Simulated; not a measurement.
The reference is Ta in the bcc (W type) structure (space group Im-3m, No. 229; a = 3.3205 Å; relaxed with 0.1 eV smearing). Axes: x, y, z lie along the cube axes.

Level of theory: PBE, PAW, cutoff 420 eV, spin-orbit coupling left out.

One thing is altered: uniaxial strain ε_yy = +2.82 %, all other strain components held at zero; the atoms relax in the strained cell.

**Question.** Predict the stress tensor and what it implies for the stiffness.

**Answer.** Stress of the strained cell less that of the base (GPa, compression positive):
```
   -4.2     0.0     0.0
    0.0    -6.8     0.0
    0.0     0.0    -4.2
```

Then −Δσ_ii/ε with ε = 0.0282 gives secant stiffness values (nonlinear terms included at this strain): C22 ≈ 241 GPa, C12 ≈ 149 GPa and C23 ≈ 149 GPa.

As a check, the harmonic strain energy −½ V₀ Δσ:ε is 11 meV/atom; the computed energy rise is 11 meV/atom.

Whether these cells are dynamically stable was not tested. All final runs are without spin polarisation.
